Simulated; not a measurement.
For CdS (Fm-3m, No. 225; start mp-370; rock-salt structure, the known high-pressure phase, here relaxed at zero pressure), PBEsol (PAW) gives:

```
Property                      Result
---------------------------  -------
lattice parameter a          5.397 Å
band gap at the PBEsol cell  0.13 eV
```

**Question.** What does HSE06 (PAW) give for the same quantities?

**Answer.** 
- lattice constant a: 5.453 Å (grows by 1.0 %)
- band gap at the PBEsol cell: 1.25 eV (rises by 1.12 eV)

Changes are worked out from the printed values.

Unless a cell is named, each level is at its own relaxed cell (PBEsol 19.65, HSE06 20.26 Å³/atom).

Levels without +SOC have no spin–orbit coupling; where heavier elements are present it shifts gaps, mostly down, and can invert bands. Density-functional gaps are differences of (generalised) Kohn–Sham levels.

Caveats: the relaxation could not lower the start's symmetry, so the cell can be a saddle point above a distorted one (PBEsol, HSE06). The program's density-functional and Hartree–Fock values are scalar-relativistic unless marked +SOC, with PAW data made under PBE.

A start named mp-… is a Materials Project structure.
